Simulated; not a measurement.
Start from MgSe in the rock salt structure (space group Fm-3m, No. 225; a = 5.508 Å). Axes: x, y, z lie along the cube axes.

Level of theory: PBE (PAW, without spin-orbit coupling).

Strains are applied to the cell and any free atomic positions relax; under biaxial strain the out-of-plane vector relaxes too.

One change was made to it. Results:

| quantity | base | after |
|---|---|---|
| band gap | 1.77 eV | 1.72 eV |
| pressure (mean of the normal stresses, compression positive) | 0.1 kbar | 9.1 kbar |
| smallest direct gap | 2.40 eV | 2.44 eV |

Task: Which change produced these results?
(A) biaxial strain +0.50 %, plane normal [001], relaxed out of plane
(B) biaxial strain −1.00 %, plane normal [001], relaxed out of plane
(C) biaxial strain −2.00 %, plane normal [001], relaxed out of plane
(D) biaxial strain −0.50 %, plane normal [001], relaxed out of plane

Result: B, biaxial strain −1.00 %, plane normal [001], relaxed out of plane. For comparison, the pressure in the other runs: biaxial strain +0.50 %, plane normal [001], relaxed out of plane gives -4.1 kbar; biaxial strain −0.50 %, plane normal [001], relaxed out of plane gives 4.4 kbar; biaxial strain −2.00 %, plane normal [001], relaxed out of plane gives 19.5 kbar.

No phonon test of stability was made.
